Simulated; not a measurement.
**What biaxial strain +0.75 %, plane normal [111], relaxed out of plane does to MnSi**

The reference is MnSi (space group P2_13, No. 198; a = 4.518 Å; ferromagnetic). Axes: x, y, z lie along the cube axes.

Perturbation: biaxial strain +0.75 %, plane normal [111], relaxed out of plane (Cartesian); in-plane vectors clamped, the third vector and the atoms free.

Level of theory: PBE, PAW, 420 eV (without spin-orbit coupling), earlier PAW set. Settings: 10×10×10 k-points, 0.05 eV Fermi–Dirac smearing.

| quantity | base | changed | shift |
|---|---|---|---|
| volume per atom | 11.53 Å³ | 11.65 Å³ | +0.125 Å³ |
| space group | P2_13 (No. 198) | R3 (No. 146) | – |
| shortest interatomic distance | 2.279 Å | 2.273 Å | -0.006 Å |
| energy relative to the base (free energy F) | 0 meV/atom | +1.8 meV/atom | +1.8 meV/atom |
| pressure (mean of the normal stresses, compression positive) | 0.0 GPa | -2.2 GPa | -2.2 GPa |
| band gap | zero | zero | – |
| magnetic state | ferromagnetic | ferromagnetic | – |
| largest site moment | 0.98 μB | 1.00 μB | +0.02 μB |
| out-of-plane strain (rough) | – | -0.41 % | – |
| mean in-plane stress (compression positive) (rough) | – | -3.2 GPa | – |

Final structure (turned so that z lies along the plane normal):

```xyz
8
Lattice="6.4377 0.0000 0.0000 3.2188 5.5752 0.0000 3.2188 -1.8584 2.5978" Properties=species:S:1:pos:R:3 pbc="T T T"
Mn     6.4377     0.0000     1.0634
Mn     8.9215     0.4214     2.2456
Mn    11.2684     1.9404     2.2456
Mn     8.7795     3.2134     2.2456
Si     6.4377     3.7168     1.3878
Si     3.8325     3.3663     0.4011
Si     8.0437     1.6359     0.4011
Si     4.2179     0.5729     0.4011
```

The magnetic state is the one reached from the starting moments; the real material's order can differ, and small cells can't hold many antiferromagnetic ones. Without a gap, meshes like the base's 10×10×10 leave anisotropic stresses uncertain by several tenths of a GPa, and small strain energies with them. Whether these cells are dynamically stable was not tested.
